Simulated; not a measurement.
Data:

```
Si
1.0
    0.02229     2.73389     2.73389
    2.73389     0.02229     2.73389
    2.73389     2.73389     0.02229
Si
2
Direct
  0.00053   0.00053   0.00053
  0.24947   0.24947   0.24947
```

The numbers are results of r2SCAN with spin-orbit coupling, rigid bands (plane waves, PAW), not measurements. Condition of this run: uniaxial stress along [111] of -1.8 GPa (compression positive) (the target of the relaxation). How the cell was made: cell and atoms relaxed with PBEsol, then loaded as said.

Problem. What conductivity effective mass do dilute electrons have at 300 K, with the inverse mass averaged over directions?

Solution. 0.29 mₑ.

Problem. What conductivity effective mass do dilute holes have at 300 K, averaged in the same way?

Solution. 0.33 mₑ.

Problem. And the band gap?

Solution. 0.71 eV at this level; semilocal functionals usually fall short of the measured gap.

Rigid bands, one relaxation time for all states, no polarons. Under this stress the masses along [111] and across it differ, most of all for holes. Geometry: cell and atoms relaxed with PBEsol.
